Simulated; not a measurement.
# (Al,Ga,In)As alloys, zinc blende start, 32-atom cells

Cells and atoms relaxed. Order is of the mixed sites (0 random, negative unlike neighbours favoured); cells of high symmetry are ordered arrangements. Sheared cells and those that changed their type are left out. Enthalpies are against end members in the zinc blende type.

Level of theory: PBE (plane waves to 420 eV, PAW). Spin–orbit coupling is left out; PBE gaps are too small against experiment.

```
site fractions                    space group  order in the first shell  volume (Å³/atom)  mixing enthalpy (meV a site of the first mixed sublattice)  PBE gap (eV)
--------------------------------  -----------  ------------------------  ----------------  ----------------------------------------------------------  ------------
(1) Al 0.375, Ga 0.188, In 0.438           P1                     -0.09             26.00                                                          30          0.37
(2) Al 0.375, Ga 0.375, In 0.250           P1                     -0.08             24.96                                                          27          0.47
(3) Al 0.375, Ga 0.500, In 0.125           P1                     -0.09             24.29                                                          18          0.61
(4) Al 0.562, Ga 0.250, In 0.188           P1                     -0.08             24.57                                                          21          0.83
(5) Al 0.562, Ga 0.250, In 0.188           P1                     -0.01             24.56                                                          20          0.84
(6) Al 0.562, Ga 0.250, In 0.188           Cm                     -0.23             24.57                                                          24          0.84
(7) Al 0.562, Ga 0.250, In 0.188           P1                     -0.07             24.56                                                          22          0.82
```
